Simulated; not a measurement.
```xyz
3
Lattice="0.0000 2.8593 2.8593 2.8593 0.0000 2.8593 2.8593 2.8593 0.0000" Properties=species:S:1:pos:R:3 pbc="T T T"
Cu     4.2890     4.2890     4.2890
Cu     1.4297     1.4297     1.4297
Se     0.0000     0.0000     0.0000
```

The cell is a database entry relaxed within its symmetry; it need not be the phase found at ambient conditions. At this level the gap is small or closed, and a narrow smearing was used.

**Question.** This cell was relaxed within its symmetry with PBEsol. Can a quasi-harmonic thermal-expansion study be run on it?

**Answer.** No: one of the study's cells has modes far below zero and is most likely at no minimum at this level, though too few k-points were not ruled out (phonon / k mesh 4×4×4 / 12×12×12, smearing 0.03 eV). The program stopped with this message:

```
vibrations stand at or below zero in cell 4 (1.688 modes a cell, the lowest at -64.5 cm⁻¹): the crystal is at no minimum there, or its k-points are too few: type the crystal that it becomes, another pressure, or a denser kpoints.mp_grid, in a new run
```

Keys are those of the program.
